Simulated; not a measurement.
Consider Mg$_{2}$Sn (space group Fm-3m, No. 225; a = 6.816 Å).

(Cell as relaxed with PBE.)

Levels (PAW): PBE (420 eV, no spin-orbit coupling); r2SCAN (500 eV, spin-orbit coupling left out).

Each level relaxes its own structure.

```csv
base,PBE,r2SCAN
volume per atom,26.39 Å³,25.76 Å³
lattice parameter a,6.816 Å,6.762 Å
band gap,zero,0.20 eV
```

The change: a negative pressure, −1 GPa.

```csv
quantity,PBE,r2SCAN
shortest interatomic distance,2.977 Å,2.950 Å
band gap,zero,0.16 eV
```

PBE's shortest interatomic distance lies 0.027 Å above r2SCAN's (0.9 %); they disagree on the band gap. Neither level is exact; r2SCAN is the comparison here, not a measurement.

Load acts through the strain it causes; cell and atoms are relaxed under it. Gaps are Kohn–Sham eigenvalue differences; semilocal functionals usually give less than the measured gap. Whether these cells are dynamically stable was not tested.
